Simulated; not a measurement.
## NH2 on the 1x1 (110) surface of zinc-blende GaAs (cut with top plane As + Ga), one in a 2x1 cell, started at the site 'top As'

Level of theory: r2SCAN, at the PBE geometry and the start's symmetry (plane waves to 500 eV, PAW).

Slab: 23 atoms, 8.7 Å thick at the start under the adsorbate (thin: gaps and levels are the slab's own); k 3x4x1, smearing 0.01 eV, dipole-corrected; single point; on the structure that PBE left under its start's symmetry; spin-polarised, ending with about 0.7 μB a cell, a value that depends on the mesh; orders that need a larger cell were not tried, no spin-orbit, no U, no dispersion correction. The slab shows no gap on its mesh. The program's check for a lower electronic state was not made.

adsorption energy against NH3(g) − ½ H2(g) at the same level: 1.53 eV
change of the step from the bottom to the top vacuum level, against the clean slab: -0.28 eV
height of the binding atom over the mean of the host atoms within 0.3 Å of the top one: 1.237 Å
nearest host atoms of the binding atom: As at 1.89 Å, Ga at 3.52 Å, Ga at 3.52 Å

A negative adsorption energy means that the adsorbate is more stable on the surface than in its reference.
